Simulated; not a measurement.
## A computed series for C: response to strain

Start from C in the diamond structure (space group Fd-3m, No. 227).

```
CELL_PARAMETERS angstrom
      0.00000     1.78579     1.78579
      1.78579     0.00000     1.78579
      1.78579     1.78579     0.00000
ATOMIC_POSITIONS crystal
  C  0.00000 0.00000 0.00000
  C  0.25000 0.25000 0.25000
```

Cartesian axes are those of the cell as printed.

Strains are applied to the cell and any free atomic positions relax; under biaxial strain the out-of-plane vector relaxes too.

Level of theory: PBE, no SOC.

Notes on the quantities. energy relative to the base: free energy F.

```json
[
 {"biaxial strain, plane normal [001], relaxed out of plane (%)": "-3", "energy relative to the base (meV/atom)": "38.9"},
 {"biaxial strain, plane normal [001], relaxed out of plane (%)": "-2.5", "energy relative to the base (meV/atom)": "26.8"},
 {"biaxial strain, plane normal [001], relaxed out of plane (%)": "-2", "energy relative to the base (meV/atom)": "?"},
 {"biaxial strain, plane normal [001], relaxed out of plane (%)": "-1.5", "energy relative to the base (meV/atom)": "9.4"},
 {"biaxial strain, plane normal [001], relaxed out of plane (%)": "-1", "energy relative to the base (meV/atom)": "4.2"},
 {"biaxial strain, plane normal [001], relaxed out of plane (%)": "-0.5", "energy relative to the base (meV/atom)": "1.0"},
 {"biaxial strain, plane normal [001], relaxed out of plane (%)": "0", "energy relative to the base (meV/atom)": "0.0"}
]
```

Task: Fit ΔE = Aε² + Bε³ (ε in %) to the rows shown and predict the withheld row.

Result: Least squares on the printed values gives A = 4.08 and B = -0.083 meV/atom (largest residual 0.1 meV/atom); this predicts 17.0 meV/atom, and the run gives 17.0 meV/atom, in agreement.

Stability against distortions was not tested.
